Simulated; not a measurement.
Start of a relaxation of fcc Pb (0 0 1) on zinc-blende BN (0 0 1) (film strained to the substrate, started from cuts of the bulks and a machine-learned relaxation; slabs B14N16 and Pb4, which can lie off the formulas), prepared with a machine-learned potential:

```xyz
34
Lattice="3.6248 0.0000 -0.0015 0.0000 3.6248 -0.0015 1.0474 1.0474 24.0953" Properties=species:S:1:pos:R:3 pbc="T T T"
B      3.6140     3.6140     3.6881
B      1.8018     1.8018     3.6670
B      1.7970     3.6103     1.8603
B      3.6103     1.7970     1.8603
B      3.6201     3.6201     7.3174
B      1.8076     1.8076     7.3171
B      1.8057     3.6181     5.4969
B      3.6181     1.8057     5.4969
B      3.6168     3.6168    10.9506
B      1.8121     1.8121    10.9516
B      1.8079     3.6211     9.1358
B      3.6211     1.8079     9.1358
B      1.7854     3.6435    12.7764
B      3.6435     1.7854    12.7764
N      2.7165     0.8829     2.8407
N      0.8829     2.7165     2.8407
N      0.9625     0.9625     1.0404
N      2.6286     2.6286     1.0419
N      2.7136     0.8994     6.4188
N      0.8994     2.7136     6.4188
N      0.9012     0.9012     4.6237
N      2.7053     2.7053     4.6218
N      2.7148     0.9022    10.0119
N      0.9022     2.7148    10.0119
N      0.9023     0.9023     8.2177
N      2.7139     2.7139     8.2167
N      2.7149     0.9018    13.5935
N      0.9018     2.7149    13.5935
N      0.9022     0.9022    11.7802
N      2.7145     2.7145    11.8079
Pb     0.8991     0.8991    18.2550
Pb     2.7111     2.7111    15.1492
Pb     4.6484     4.6484    23.4868
Pb     2.7162     2.7162    20.4613
```

Calculation: PBE (plane waves to 420 eV, PAW). Scalar-relativistic, without spin–orbit coupling; the runs are not spin-polarised. Its k-point mesh 9×9×1, Fermi–Dirac width 0.05 eV.

Held fixed: cell quantities a, b, gamma; free forces relaxed under 0.04 eV/Å.

Question: What does it relax into, and how much energy is released?

Answer: The energy falls by 0.478 eV, and the end has space group Cm, which the start had and the run cannot lower.

```xyz
34
Lattice="3.6248 0.0000 -0.0099 0.0000 3.6248 -0.0099 0.9911 0.9911 24.2798" Properties=species:S:1:pos:R:3 pbc="T T T"
B      3.5855     3.5855     3.7228
B      1.7731     1.7731     3.7275
B      1.7679     3.5804     1.8778
B      3.5804     1.7679     1.8778
B      3.5955     3.5955     7.3470
B      1.7833     1.7833     7.3567
B      1.7781     3.5906     5.5392
B      3.5906     1.7781     5.5392
B      3.6037     3.6037    10.9739
B      1.7954     1.7954    10.9838
B      1.7876     3.6013     9.1644
B      3.6013     1.7876     9.1644
B      1.7727     3.6365    12.8217
B      3.6365     1.7727    12.8217
N      2.6847     0.8565     2.8369
N      0.8565     2.6847     2.8369
N      0.9206     0.9206     1.0600
N      2.6106     2.6106     1.0510
N      2.6872     0.8742     6.4514
N      0.8742     2.6872     6.4514
N      0.8703     0.8703     4.6460
N      2.6810     2.6810     4.6361
N      2.6970     0.8846    10.0740
N      0.8846     2.6970    10.0740
N      0.8796     0.8796     8.2678
N      2.6919     2.6919     8.2586
N      2.7070     0.8946    13.6829
N      0.8946     2.7070    13.6829
N      0.8896     0.8896    11.8747
N      2.7020     2.7020    11.8870
Pb     0.9206     0.9206    18.5911
Pb     2.7111     2.7111    15.2976
Pb     4.5635     4.5635    23.4736
Pb     2.7404     2.7404    20.7801
```
